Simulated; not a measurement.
YN (model structure, started from the GeS type, Fm-3m, No. 225, 8 atoms in the cell), treated with r²SCAN+rVV10 (plane waves, PAW).

Numerical settings: plane-wave cutoff 560 eV, 4×10×10 k mesh (along the axes of the cell as run), Fermi–Dirac smearing 0.01 eV, scalar-relativistic PAW data made under PBE.

Cell (relaxed at this level):

```
YN
1.0
    9.76844     0.00000     0.00000
    0.00000     3.45374     0.00000
    0.00000     0.00000     3.45374
Y N
4 4
Direct
  0.12500   0.25000   0.25000
  0.37500   0.75000   0.75000
  0.87500   0.75000   0.75000
  0.62500   0.25000   0.25000
  0.87500   0.25000   0.25000
  0.62500   0.75000   0.75000
  0.12500   0.75000   0.75000
  0.37500   0.25000   0.25000
```

Task: Predict the band gap.

Result: 
- band gap: 0.54 eV

Spin–orbit coupling is not included.

The computed numbers hold no vibrational or temperature effects.

The result took around 80 core-seconds (rough).

A model structure was made by putting elements into a prototype or built by hand; here it ended with the formula and space group of a phase in our tables.
